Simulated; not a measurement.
## WS2, pressure series

Take WS₂ in the 2H-MoS2 type structure (space group P6_3/mmc, No. 194; a = 3.1149 Å, c = 11.7733 Å; layered, stacked along the Cartesian z axis) as the base.

Cell and atoms are relaxed at each pressure.

The values are results of an electronic-structure code, PBEsol-D3(BJ), PAW, cutoff 420 eV, scalar-relativistic without spin-orbit coupling, earlier PAW set, not measurements.

Notes on the quantities. enthalpy: H = E + PV relative to the base's energy.

| change | enthalpy | band gap | c/a ratio |
|---|---|---|---|
| base | – | 0.66 eV | 3.780 |
| pressure −2 GPa | -0.21 eV/atom | 0.81 eV | 3.849 |
| pressure −1 GPa | -0.10 eV/atom | 0.72 eV | 3.809 |
| pressure 0.9 GPa | +0.09 eV/atom | 0.60 eV | 3.759 |
| pressure 2.1 GPa | +0.21 eV/atom | 0.54 eV | 3.738 |
| pressure 4.5 GPa | +0.45 eV/atom | 0.43 eV | 3.708 |
| pressure 9 GPa | +0.88 eV/atom | 0.26 eV | 3.675 |
| pressure 15 GPa | +1.44 eV/atom | 0.07 eV | 3.651 |
| pressure 22.5 GPa | +2.10 eV/atom | zero | 3.637 |
| pressure 30 GPa | +2.74 eV/atom | zero | 3.632 |

The mesh was chosen for an insulator and is coarse for the gapless case. With W present, leaving out spin-orbit coupling can change the band edges. Load acts through the strain it causes; cell and atoms are relaxed under it. Whether these cells are dynamically stable was not tested. No other phases were tried under pressure. The final runs are not spin-polarised. A zero or small gap of WS2 under pressure 9 GPa, WS2 under pressure 15 GPa, WS2 under pressure 22.5 GPa and WS2 under pressure 30 GPa can be the functional's error rather than a property of the material.
